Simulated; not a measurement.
Run on V2GeC (P6_3/mmc, 8 atoms in the cell): relaxation of cell and atoms.

Method of the run: LDA (PW92), PAW files made with PBE (plane waves).

```
CELL_PARAMETERS angstrom
      3.00529     0.00000     0.00000
     -1.50265     2.60266     0.00000
      0.00000     0.00000    12.02357
ATOMIC_POSITIONS crystal
  V  0.66667 0.33333 0.58915
  V  0.33333 0.66667 0.41085
  V  0.33333 0.66667 0.08915
  V  0.66667 0.33333 0.91085
  Ge 0.66667 0.33333 0.25000
  Ge 0.33333 0.66667 0.75000
  C  0.00000 0.00000 0.50000
  C  0.00000 0.00000 0.00000
```

Reference input (self-consistent single point, DFT, LDA (PW92), plane waves, PAW files made with PBE): kpoints.mp_grid.grid = 9 9 2; hamiltonian.xc = lda; hamiltonian.pseudopotentials = {kind: paw} (the program's default PAW files); scf.occupations.method = fermi_dirac; scf.occupations.width = 0.05 eV. This run's input differs from it in these lines:

```diff
@@ -22,2 +22,4 @@
   occupations: { method: fermi_dirac, width: 0.05 }
+relax:
+  cell: {}
 output:
```

Output, abridged:

```
   [... SCF lines of the steps left out ...]
relax step   1: F+E_penalty+E_count = -20363.86556819 eV  Δ(F+E_penalty+E_count) = +0.000e0 eV  max|allowed force component| = 3.979e-1 eV/Å  Δτ_max = 0.0000 Å  P = -9.819 GPa  Ω = 94.045 Å³  (10 SCF iters, dr2 threshold 1.00e-7 eV, accepted)
relax step   2: F+E_penalty+E_count = -20364.00035440 eV  Δ(F+E_penalty+E_count) = -1.348e-1 eV  max|allowed force component| = 2.409e-1 eV/Å  Δτ_max = 0.0072 Å  P = -1.267 GPa  Ω = 90.226 Å³  energy of the carried Pulay correction = +5.569e-3 eV  [...]
   [... lines left out ...]
relax step   7: F+E_penalty+E_count = -20364.00193283 eV  Δ(F+E_penalty+E_count) = -4.492e-5 eV  max|allowed force component| = 3.156e-6 eV/Å  Δτ_max = 0.0002 Å  P = +0.001 GPa  Ω = 89.936 Å³  energy of the carried Pulay correction = +3.916e-5 eV  [...]
relax step   8: F+E_penalty+E_count = -20364.00193319 eV  Δ(F+E_penalty+E_count) = -3.530e-7 eV  max|allowed force component| = 5.879e-6 eV/Å  Δτ_max = 0.0000 Å  P = +0.001 GPa  Ω = 89.936 Å³  stress off target by 1.27e-3 GPa  SCF on the basis [...]
basis re-selected at this cell: Δ(F+E_penalty+E_count) = -3.530e-7 eV, ΔP = -0.000 GPa vs the last step
the relaxation is at rest under the 24 symmetry operations that the run kept from its start: a minimum is not shown …
Stability not checked: this state was not tested for a lower state beside it, because too few of the mixer's solves of this state at the end of the SCF gave a …
Free energy (F): -20364.001933 eV
Internal energy: -20363.957271 eV  (E = F + TS)
   [... lines left out ...]
Fermi energy:    16.729009 eV
  cell:  # Å, volume = 89.9358 Å³
   [... lines left out ...]
    - { symbol: Ge, position: [0.6666666666666666, 0.33333333333333337, 0.25] }
    - { symbol: Ge, position: [0.33333333333333337, 0.6666666666666667, 0.7500000000000001] }
    - { symbol: C, position: [-7.299162293948546e-34, 1.3026837022893615e-34, 0.5] }
    - { symbol: C, position: [-5.33812104483139e-34, -1.1562281381266525e-35, 4.508653305488681e-21] }
```

The run converged.  The full log also holds: “iter 5 did not close the SCF: its close was put off for the readings that it lacked (scf_convergence_deferred on its scf_iter line)”. The full log also holds: “iter 4 did not close the SCF: its close was put off for the readings that it lacked (scf_convergence_deferred on its scf_iter line)”.

Summary of the result:
- Free energy E − TS (on the zero of these files): -20364.0019 eV
- Fermi level (on the code's own zero): 16.73 eV
- Pressure: 0.00 GPa
- Final cell: a = b = 2.9460 Å, c = 11.9654 Å, α = β = 90.00°, γ = 120.00°
- Final volume per atom: 11.24 Å³
- Relaxation steps: 8

The starting cell comes from a database of computed structures (which also holds hypothetical and non-ambient phases and stackings), without a prior relaxation at this level. Spin polarisation is off. The relaxation keeps the symmetry of its start, so its end need not be a minimum. The program's pressure includes its estimate of the finite-basis (Pulay) stress.

Cost on one core of a shared machine: roughly 60 s.

Keys are those of the program.
